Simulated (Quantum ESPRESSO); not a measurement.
# A self-consistent single point of LaB₆ (Pm-3m, 7 atoms in the cell) with Quantum ESPRESSO

Computed with PBE, GBRV 1.5 ultrasoft (PBE) pseudopotentials (plane waves; Quantum ESPRESSO).

Input:

```fortran
&control
    calculation = 'scf',
    outdir = './tmp/',
    pseudo_dir = './',
    verbosity = 'high',
    tprnfor = .true.,
    tstress = .true.,
/
&system
    ibrav = 1,
    A = 4.1862460000,
    nat = 7,
    ntyp = 2,
    ecutwfc = 40,
    ecutrho = 200,
    occupations = 'smearing',
    smearing = 'gauss',
    degauss = 0.0099958,
/
&electrons
    conv_thr = 1.0e-11,
/
ATOMIC_SPECIES
La   138.9055  la_pbe_v1.uspp.F.UPF
B     10.8100  b_pbe_v1.4.uspp.F.UPF
ATOMIC_POSITIONS angstrom
La    0.0000000000    0.0000000000    0.0000000000
B     3.3494991495    2.0931230000    2.0931230000
B     0.8367468505    2.0931230000    2.0931230000
B     2.0931230000    3.3494991495    2.0931230000
B     2.0931230000    0.8367468505    2.0931230000
B     2.0931230000    2.0931230000    3.3494991495
B     2.0931230000    2.0931230000    0.8367468505
K_POINTS automatic
7 7 7  0 0 0
```

The program printed (abridged):

```
     G-vector sticks info
     --------------------
     sticks:   dense  smooth     PW     G-vecs:    dense   smooth      PW
     Sum         997     793    241                23703    16879    2777

     bravais-lattice index     =            1
     lattice parameter (alat)  =       7.9109  a.u.
     unit-cell volume          =     495.0748 (a.u.)^3
     number of atoms/cell      =            7
     number of atomic types    =            2
     number of electrons       =        29.00
     number of Kohn-Sham states=           19
     kinetic-energy cutoff     =      40.0000  Ry
     charge density cutoff     =     200.0000  Ry
     scf convergence threshold =      1.0E-11
     mixing beta               =       0.7000
     number of iterations used =            8  plain     mixing
     Exchange-correlation=  SLA  PW   PBX  PBC
                           (   1   4   3   4   0   0   0)

     crystal axes: (cart. coord. in units of alat)
               a(1) = (   1.000000   0.000000   0.000000 )
               a(2) = (   0.000000   1.000000   0.000000 )
               a(3) = (   0.000000   0.000000   1.000000 )

     reciprocal axes: (cart. coord. in units 2 pi/alat)
               b(1) = (  1.000000  0.000000  0.000000 )
               b(2) = (  0.000000  1.000000  0.000000 )
               b(3) = (  0.000000  0.000000  1.000000 )

     ./la_pbe_v1.uspp.F.UPF
     Pseudo is Ultrasoft + core correction, Zval = 11.0
     Using radial grid of  995 points,  8 beta functions with:
     Q(r) pseudized with  8 coefficients,  rinner =    1.700   1.700   1.700
                                                       1.700   1.700   1.700
                                                       1.700

     ./b_pbe_v1.4.uspp.F.UPF
     Pseudo is Ultrasoft + core correction, Zval =  3.0
     Using radial grid of  781 points,  4 beta functions with:
     Q(r) pseudized with  8 coefficients,  rinner =    1.100   1.100   1.100

   [... lines left out ...]
         1        La     tau(   1) = (  0.0000000  0.0000000  0.0000000  )
         2        B      tau(   2) = (  0.8001200  0.5000000  0.5000000  )
         3        B      tau(   3) = (  0.1998800  0.5000000  0.5000000  )
         4        B      tau(   4) = (  0.5000000  0.8001200  0.5000000  )
         5        B      tau(   5) = (  0.5000000  0.1998800  0.5000000  )
         6        B      tau(   6) = (  0.5000000  0.5000000  0.8001200  )
         7        B      tau(   7) = (  0.5000000  0.5000000  0.1998800  )

     number of k points=    20  Gaussian smearing, width (Ry)=  0.0100
                       cart. coord. in units 2pi/alat
        k(    1) = (   0.0000000   0.0000000   0.0000000), wk =   0.0058309
        k(    2) = (   0.0000000   0.0000000   0.1428571), wk =   0.0349854
        k(    3) = (   0.0000000   0.0000000   0.2857143), wk =   0.0349854
   [... 17 lines left out ...]

     Dense  grid:    23703 G-vectors     FFT dimensions: (  36,  36,  36)

     Smooth grid:    16879 G-vectors     FFT dimensions: (  32,  32,  32)

     Initial potential from superposition of free atoms

     starting charge      28.9662, renormalised to      29.0000

     negative rho (up, down):  7.218E-02 0.000E+00
     Self-consistent Calculation

     iteration #  1     ecut=    40.00 Ry     beta= 0.70
     Davidson diagonalization with overlap

---- Real-time Memory Report at c_bands before calling an iterative solver
           255 MiB given to the printing process from OS
            40 MiB allocation reported by mallinfo(arena+hblkhd)
------------------
     ethr =  1.00E-02,  avg # of iterations =  2.1

     negative rho (up, down):  6.761E-02 0.000E+00

     total energy              =    -140.88022531 Ry
     estimated scf accuracy    <       0.82561395 Ry

     iteration #  2     ecut=    40.00 Ry     beta= 0.70
     Davidson diagonalization with overlap

---- Real-time Memory Report at c_bands before calling an iterative solver
           288 MiB given to the printing process from OS
            65 MiB allocation reported by mallinfo(arena+hblkhd)
------------------
     ethr =  2.85E-03,  avg # of iterations =  5.9

     negative rho (up, down):  9.176E-03 0.000E+00

     total energy              =    -140.32088151 Ry
   [... lines left out ...]
     estimated scf accuracy    <       0.12179782 Ry

   [... 11 blocks of this kind left out ...]

     iteration # 15     ecut=    40.00 Ry     beta= 0.70
     Davidson diagonalization with overlap

---- Real-time Memory Report at c_bands before calling an iterative solver
           292 MiB given to the printing process from OS
            69 MiB allocation reported by mallinfo(arena+hblkhd)
------------------
     ethr =  1.86E-13,  avg # of iterations =  3.2

     negative rho (up, down):  4.217E-02 0.000E+00

     total energy              =    -141.21369970 Ry
     estimated scf accuracy    <          1.3E-11 Ry

     iteration # 16     ecut=    40.00 Ry     beta= 0.70
     Davidson diagonalization with overlap

---- Real-time Memory Report at c_bands before calling an iterative solver
           292 MiB given to the printing process from OS
            69 MiB allocation reported by mallinfo(arena+hblkhd)
------------------
     ethr =  1.00E-13,  avg # of iterations =  3.2

     negative rho (up, down):  4.217E-02 0.000E+00
     End of self-consistent calculation

          k = 0.0000 0.0000 0.0000 (  2103 PWs)   bands (ev):

   -21.3103  -4.9640  -4.9640  -4.9640  -3.4297   4.1288   4.4567   4.4567
     4.4567   5.0345   5.0345  10.1050  10.1050  10.1050  12.2213  12.2213
    12.2213  13.3935  13.3935

     occupation numbers
     1.0000   1.0000   1.0000   1.0000   1.0000   1.0000   1.0000   1.0000
     1.0000   1.0000   1.0000   1.0000   1.0000   1.0000   0.0073   0.0073
     0.0073   0.0000   0.0000

          k = 0.0000 0.0000 0.1429 (  2096 PWs)   bands (ev):

   -21.3063  -5.1287  -4.9506  -4.9506  -3.2473   3.1508   4.4506   4.4506
     4.6273   5.1118   6.1251   9.6050   9.6050  10.1696  11.3624  12.7841
    12.7841  13.4897  13.8575

     occupation numbers
     1.0000   1.0000   1.0000   1.0000   1.0000   1.0000   1.0000   1.0000
     1.0000   1.0000   1.0000   1.0000   1.0000   1.0000   1.0000   0.0000
     0.0000   0.0000   0.0000

   [... 18 blocks of this kind left out ...]

     the Fermi energy is    11.9864 ev

!    total energy              =    -141.21369970 Ry
     estimated scf accuracy    <          4.3E-14 Ry
     smearing contrib. (-TS)   =      -0.00134085 Ry
     internal energy E=F+TS    =    -141.21235885 Ry

     The total energy is F=E-TS. E is the sum of the following terms:
     one-electron contribution =      16.57817749 Ry
     hartree contribution      =       8.45419029 Ry
     xc contribution           =     -67.38849709 Ry
     ewald contribution        =     -98.85622953 Ry

     convergence has been achieved in  16 iterations

     negative rho (up, down):  4.217E-02 0.000E+00

     Forces acting on atoms (cartesian axes, Ry/au):

     atom    1 type  1   force =     0.00000000    0.00000000    0.00000000
     atom    2 type  2   force =    -0.00224839    0.00000000    0.00000000
     atom    3 type  2   force =     0.00224839    0.00000000    0.00000000
     atom    4 type  2   force =     0.00000000   -0.00224839    0.00000000
     atom    5 type  2   force =     0.00000000    0.00224839    0.00000000
     atom    6 type  2   force =     0.00000000    0.00000000   -0.00224839
     atom    7 type  2   force =     0.00000000    0.00000000    0.00224839

     Total force =     0.005507     Total SCF correction =     0.000000

     negative rho (up, down):  4.217E-02 0.000E+00
          total   stress  (Ry/bohr**3)                   (kbar)     P=      -39.57
  -0.00026897   0.00000000   0.00000000          -39.57        0.00        0.00
   0.00000000  -0.00026897   0.00000000            0.00      -39.57        0.00
   0.00000000   0.00000000  -0.00026897            0.00        0.00      -39.57

   JOB DONE.
```

The run converged in 16 iterations.

The starting cell comes from a database of computed structures (which also holds hypothetical and non-ambient phases and stackings), without a prior relaxation at this level. Its lattice was rescaled by a random factor within 2.5 % of one. With a pressure of about -4 GPa the cell is away from its equilibrium volume at this level.
